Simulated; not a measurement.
Unnamed-code run on Ni (Fm-3m, 1 atom in the cell): self-consistent single point.

Method: PBE (plane waves, PAW; the unnamed code).

The change in words: lattice scaled by 0.98; basis.ecutrho_ratio: default → 10. Reference geometry:
```yaml
crystal:
  lattice:
    - [0.00000, 1.75472, 1.75472]
    - [1.75472, 0.00000, 1.75472]
    - [1.75472, 1.75472, 0.00000]
  atoms:
    - { symbol: Ni, position: [0.00000, 0.00000, 0.00000], spin: 1.0 }
```
(The spins are starting values, not results.)

Reference input (self-consistent single point, DFT, PBE, plane waves, default PAW files): basis.ecutwfc = 30.9 Ry; kpoints.mp_grid.grid = 16 16 16; hamiltonian.xc = pbe; hamiltonian.pseudopotentials = {kind: paw} (the program's default PAW files); magnetization.spin_polarized = true; scf.occupations.method = gaussian; scf.occupations.width = 0.0073 Ry. This run's input differs from it in these lines:

Unnamed-code input:
```diff
@@ -3,5 +3,5 @@
   lattice:
-    - [0.000000, 1.754720, 1.754720]
-    - [1.754720, 0.000000, 1.754720]
-    - [1.754720, 1.754720, 0.000000]
+    - [0.000000, 1.719626, 1.719626]
+    - [1.719626, 0.000000, 1.719626]
+    - [1.719626, 1.719626, 0.000000]
   atoms:
@@ -10,2 +10,3 @@
   ecutwfc: 30.9 Ry
+  ecutrho_ratio: 10
 kpoints:
```

Output (repeated stretches shortened):

```
SCF iter   1: F=—  HF=-5838.935421 eV  |F-HF|=—  |Δ(HF+E_count)|=         —  Δρ=7.21e-2 (↑5.39e-2 ↓7.21e-2)  dr2=9.42e-1  dr2_m=1.39e-2  M=0.866 μB ∫|m|=0.922 μB  β_m=0.30  ethr=3.10e-3  ⟨swp⟩=5.3  Hψ=21558  notcnv=0
Mixer restart at iter 1: flushing history
all-band conjugate gradients solve this SCF's bands
preconditioner: auto → none
   [... lines left out ...]
SCF iter  12: F=-5839.692128 eV  HF=-5839.692128 eV  |F-HF|=6.33e-8  |Δ(HF+E_count)|=   1.11e-6  Δρ=2.37e-5 (↑1.18e-5 ↓2.37e-5)  dr2=7.13e-8  dr2_m=3.54e-9  M=0.588 μB ∫|m|=0.670 μB  β_m=0.81  ethr=3.80e-8  ⟨swp⟩=1.6  Hψ=4734  notcnv=0  defer=162
SCF iter  13: F=-5839.692128 eV  HF=-5839.692128 eV  |F-HF|=2.37e-9  |Δ(HF+E_count)|=   1.09e-8  Δρ=4.99e-6 (↑2.68e-6 ↓4.99e-6)  dr2=3.57e-9  dr2_m=1.49e-10  M=0.588 μB ∫|m|=0.670 μB  ethr=3.96e-10  ⟨swp⟩=4.7  Hψ=15328  notcnv=0
SCF 1 converged in 13 iterations: F = -5839.692128 eV  dr2 = 3.57e-9
Magnetization: 0.5878 μB (9.2939 up, 8.7061 down)
Absolute magnetization: 0.6709 μB (∫|ρ↑−ρ↓|, with the PAW one-centre terms)
Spin contamination: 0.0056 ħ² per cell (⟨S²⟩ above its minimum at these occupations)
Per-site moments (μB) at R_I (Å): [(0.6232959811369294, 1.003166344706376)]
Free energy (F): -5839.692128 eV
Internal energy: -5839.684713 eV  (E = F + TS)
E sigma→0 (E₀):  -5839.688421 eV
Entropy (-TS):   -0.007415 eV (-7.415 meV/atom)
Fermi energy:    19.787997 eV
--- Forces (eV/Å), atoms counted from 1 ---
  atom   1  Ni    -0.00000000     0.00000000     0.00000000
--- Stress (GPa, compression-positive) ---
       15.821383       0.000000      -0.000000
       -0.000000      15.821383      -0.000000
       -0.000000      -0.000000      15.821383
  P = ⅓ Tr σ = 15.8214 GPa (158.214 kbar)
  The stress holds the Pulay correction. Without it, at fixed plane waves, as pw.x and ABINIT print it: P = 15.7483 GPa
```

The run converged in 13 iterations. Against the reference run the free energy rises by 32.4 meV/atom, the pressure goes from 1.34 to 15.82 GPa and the size of the net moment moves little (0.60 to 0.59 μB/atom).

The starting cell has typed, rounded lattice constants, without a prior relaxation at this level. Its lattice was rescaled by up to half a per cent. For this run, on top of that: lattice scaled by 0.98. With one magnetic atom in the cell only a parallel order is possible. The unnamed code's pressure includes its estimate of the finite-basis (Pulay) stress.
